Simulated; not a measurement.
## TiO2 (Pbcn, No. 60; structure not from a measured cell): properties by level of theory

```csv
level (code),volume per atom (Å³/atom),enthalpy of formation (eV/atom)
LDA,9.87,[?]
PBEsol,10.14,-3.120
r²SCAN,10.22,[?]
```

Question: Some entries are withheld; supply them.

Answer: 
- LDA, enthalpy of formation (eV/atom): -3.406
- r²SCAN, enthalpy of formation (eV/atom): -3.325

Caveats: the relaxation could not lower the start's symmetry, so the cell can be a saddle point above a distorted one (LDA, PBEsol, r²SCAN). The program's density-functional and Hartree–Fock values are scalar-relativistic unless marked +SOC, with PAW data made under PBE.

Computed values are for the static lattice.
